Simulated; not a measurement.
Cell of (Ge)2/(CuI)2 zinc blende (110) superlattice on Ge (the substrate's cell is 0.3 % off cubic on its mesh, so the two in-plane strains differ), with its geometry taken from a PBE run:

```xyz
8
Lattice="4.0777 0.0000 0.0000 0.0000 5.7507 0.0000 0.0000 0.0000 8.7403" Properties=species:S:1:pos:R:3 pbc="T T T"
Ge     0.0000     0.0461     0.3286
Ge     2.0388     1.3708    -0.1712
Ge     2.0388     2.9214     1.7580
Ge     0.0000     4.2462     2.2578
Cu     0.0000    -0.0888     4.1190
I      2.0388     1.5472     4.3268
Cu     2.0388     2.7865     6.7079
I      0.0000     4.4225     6.5001
```

All values below come from HSE06 (plane waves to 420 eV, PAW). Scalar-relativistic, without spin–orbit coupling. Its k-point mesh 4×3×2, Fermi–Dirac width 0.01 eV. HSE06 ran on meshes of its own (4×3×2); its edges and gaps are taken over the mesh and over extra points off it, mostly where PBE has its edges.

**Question.** Give the plane-averaged electrostatic potential energy of an electron along the normal (the smooth PAW potential), about its mean over the cell.

**Answer.** 
```
z (Å) | V (eV)
    0.000 |  -2.92
    0.146 |  -2.99
    0.291 | # -2.67
    0.437 | ##### -1.99
    0.583 | ######### -1.07
    0.728 | ############# -0.15
    0.874 | ############### 0.42
    1.020 | ################ 0.61
    1.165 | ################ 0.52
    1.311 | ############## 0.08
    1.457 | ########## -0.75
    1.602 | ###### -1.71
    1.748 | ## -2.49
    1.894 |  -2.93
    2.039 |  -2.98
    2.185 | ## -2.63
    2.331 | ##### -1.88
    2.476 | ########## -0.78
    2.622 | ################ 0.48
    2.768 | ##################### 1.63
    2.913 | ######################### 2.57
    3.059 | ############################ 3.25
    3.205 | ############################# 3.38
    3.350 | ########################## 2.65
    3.496 | ################### 1.26
    3.642 | ############ -0.25
    3.787 | ####### -1.41
    3.933 | #### -2.01
    4.079 | #### -2.11
    4.224 | ##### -1.89
    4.370 | ####### -1.50
    4.516 | ######### -0.95
    4.662 | ############# -0.21
    4.807 | ################# 0.69
    4.953 | ##################### 1.63
    5.099 | ######################### 2.50
    5.244 | ############################ 3.24
    5.390 | ############################## 3.64
    5.536 | ############################# 3.43
    5.681 | ########################## 2.76
    5.827 | ###################### 1.92
    5.973 | ################## 0.99
    6.118 | ############## 0.06
    6.264 | ########## -0.74
    6.410 | ####### -1.34
    6.555 | ##### -1.78
    6.701 | #### -2.07
    6.847 | #### -2.09
    6.992 | ###### -1.67
    7.138 | ########## -0.68
    7.284 | ################# 0.76
    7.429 | ######################## 2.25
    7.575 | ############################ 3.24
    7.721 | ############################# 3.37
    7.866 | ########################## 2.83
    8.012 | ###################### 1.96
    8.158 | ################## 0.88
    8.303 | ############ -0.38
    8.449 | ###### -1.56
    8.595 | ### -2.43
```
